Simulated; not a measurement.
Starting structure for a constructed model of the (111)B surface of zinc-blende InSb, Sb-terminated, 2x2 Al adatom at T4 (bottom of the slab: 3 H on 4 bottom sites).

```
CELL_PARAMETERS angstrom
      9.38685     0.00000     0.00000
     -4.69342     8.12925     0.00000
      0.00000     0.00000    32.50000
ATOMIC_POSITIONS crystal
  In 0.33333 0.16667 0.30867
  In 0.83333 0.16667 0.30867
  In 0.33333 0.66667 0.30867
  In 0.83333 0.66667 0.30867
  Sb 0.16667 0.33333 0.33815
  Sb 0.66667 0.33333 0.33815
  Sb 0.16667 0.83333 0.33815
  Sb 0.66667 0.83333 0.33815
  In 0.16667 0.33333 0.42658
  In 0.66667 0.33333 0.42658
  In 0.16667 0.83333 0.42658
  In 0.66667 0.83333 0.42658
  Sb 0.00000 0.00000 0.45606
  Sb 0.50000 0.00000 0.45606
  Sb 0.00000 0.50000 0.45606
  Sb 0.50000 0.50000 0.45606
  In 0.00000 0.00000 0.54449
  In 0.50000 0.00000 0.54449
  In 0.00000 0.50000 0.54449
  In 0.50000 0.50000 0.54449
  Sb 0.33333 0.16667 0.57397
  Sb 0.83333 0.16667 0.57397
  Sb 0.33333 0.66667 0.57397
  Sb 0.83333 0.66667 0.57397
  In 0.33333 0.16667 0.66241
  In 0.83333 0.16667 0.66241
  In 0.33333 0.66667 0.66241
  In 0.83333 0.66667 0.66241
  Sb 0.16667 0.33333 0.69189
  Sb 0.66667 0.33333 0.69189
  Sb 0.16667 0.83333 0.69189
  Sb 0.66667 0.83333 0.69189
  H  0.33333 0.16667 0.25359
  H  0.83333 0.16667 0.25359
  H  0.33333 0.66667 0.25359
  Al 0.33333 0.16667 0.74641
```

All values below come from PBE (plane waves to 420 eV, PAW).

Model: 36-atom slab, 16.0 Å thick at the start with caps and adatoms, 3x3x1 mesh, Fermi-Dirac 0.025 eV, dipole correction, 8 atoms held, the rest relaxed; start symmetry kept, larger cells not searched; no spin (no spin-polarised run to compare, though such a face may carry moments), no spin-orbit, no U. Held atoms (counted from 1): 9, 10, 11, 12, 13, 14, 15, 16.

### Question
Which atoms move most when this structure relaxes, how far, and what energy is gained?

### Answer
the energy falls by 1.57 eV; 3 Al–Sb bonds formed. It is one candidate, not shown to be the stable structure of the face. Moves over a fifth of the largest (Å, atoms counted from 1):

```
atom     Δx     Δy     Δz
----  -----  -----  -----
In25   0.00   0.00  -0.73
Al36   0.00   0.00  -0.67
Sb32   0.00   0.00   0.63
In4   -0.02   0.01   0.59
Sb21   0.00   0.00  -0.58
In26   0.00  -0.21   0.23
In27   0.18   0.11   0.23
In28  -0.18   0.11   0.23
Sb29   0.18  -0.10  -0.07
Sb30  -0.18  -0.10  -0.07
Sb31   0.00   0.21  -0.07
Sb24   0.01  -0.01   0.17
Sb22   0.00   0.02   0.16
Sb23  -0.02  -0.01   0.16
```

Path of the relaxation:

| step | E − E_final (eV) |
|---|---|
| 1 | 1.566 |
| 2 | 0.943 |
| 3 | 0.415 |
| 4 | 0.151 |
| 6 | 0.010 |
| 7 | 0.001 |
| 8 | 0.001 |
| 9 | 0.000 |
